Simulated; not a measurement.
Consider BAs in the zinc blende structure (space group F-43m, No. 216; a = 4.809 Å). Axes: x, y, z lie along the cube axes.

Level of theory: PBE, PAW, cutoff 420 eV, scalar-relativistic without spin-orbit coupling.

Strains are applied to the cell and any free atomic positions relax.

One change was made to it. Results:

```tsv
quantity	base	after
valence-band top at Γ (three highest levels, from the VBM)	0.00, 0.00, 0.00 eV	0.00, 0.00, -0.19 eV
energy relative to the base (free energy F)	0 meV/atom	+4.6 meV/atom
band gap	1.21 eV	1.08 eV
shortest interatomic distance	2.082 Å	2.096 Å
```

Q: Which change produced these results?
A) uniaxial strain ε_zz = −2.50 %
B) uniaxial strain ε_zz = +1.00 %
C) uniaxial strain ε_zz = +2.00 %

A: C, uniaxial strain ε_zz = +2.00 %. For comparison, the band gap in the other runs: uniaxial strain ε_zz = −2.50 % gives 0.80 eV; uniaxial strain ε_zz = +1.00 % gives 1.15 eV.

No phonon test of stability was made.
